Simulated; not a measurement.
Effect of Li interstitial (started 2.88 Å from the nearest host atom), symmetric start on Sb2Te3

Consider a 15-atom supercell of Sb2Te3 in the Bi2Te3 type structure (space group R-3m, No. 166; a = 4.286 Å, c = 30.930 Å (hexagonal axes)) at its relaxed geometry.

Modification: one Li atom is added in an open site, starting 2.88 Å from the nearest host atom, atoms relaxed at fixed cell.

Computed with an electronic-structure code, r2SCAN+rVV10, PAW, cutoff 500 eV, without spin-orbit coupling. k-mesh 3×4×4 (Γ-centred); smearing 0.01 eV (Fermi–Dirac).

```json
[
 {"quantity": "pressure", "base": "0.0 GPa", "changed": "1.4 GPa", "shift": "+1.4 GPa"},
 {"quantity": "largest displacement of a host atom from its site in the perfect cell", "base": "–", "changed": "0.10 Å", "shift": "–"},
 {"quantity": "final site of the added atom", "base": "–", "changed": "6 Te at 2.91–2.93 Å and 2 Sb at 3.28 Å", "shift": "–"}
]
```

Cost of the whole job for the changed cell (relaxation, final SCF and bands): around 50 core-minutes (rough).

The magnetic state is the one reached from the starting moments; the real material's order can differ, and small cells can't hold many antiferromagnetic ones. In so small a cell the defect repeats every few ångströms: this is an ordered compound, not a dilute defect. A case with no gap was solved on a k-mesh chosen for an insulator, which is coarse for it. The defect started on the symmetric site and kept its symmetry, so it may sit on a saddle. Seeded moments were not kept for Li interstitial (started 2.88 Å from the nearest host atom). The defect cell is spin-polarised and ends with 0.0 μB.
